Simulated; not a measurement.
Zinc-blende KCl (model structure)

Computed with PBE-D3(BJ) (PAW).

Settings: plane-wave cutoff 500 eV, 8×8×8 k mesh, gaussian smearing 0.02 eV, scalar-relativistic PAW data made under PBE.

Cell (relaxed at this level):

```yaml
crystal:
  lattice:
    - [0.00000, 3.48242, 3.48242]
    - [3.48242, 0.00000, 3.48242]
    - [3.48242, 3.48242, 0.00000]
  atoms:
    - { symbol: K, position: [0.00000, 0.00000, 0.00000] }
    - { symbol: Cl, position: [0.25000, 0.25000, 0.25000] }
```

```
Property                       Result
--------  ---------------------------
band gap  4.82 eV (on the SCF k mesh)
```

Note: the cell keeps the symmetry of its start, so it can be a saddle point.

The computed numbers hold no vibrational or temperature effects.

It cost very roughly 25 core-seconds of CPU time.

A model structure was made by putting elements into a prototype or built by hand; it is no filed structure, need not be a known phase, and can be a saddle point held by its symmetry.
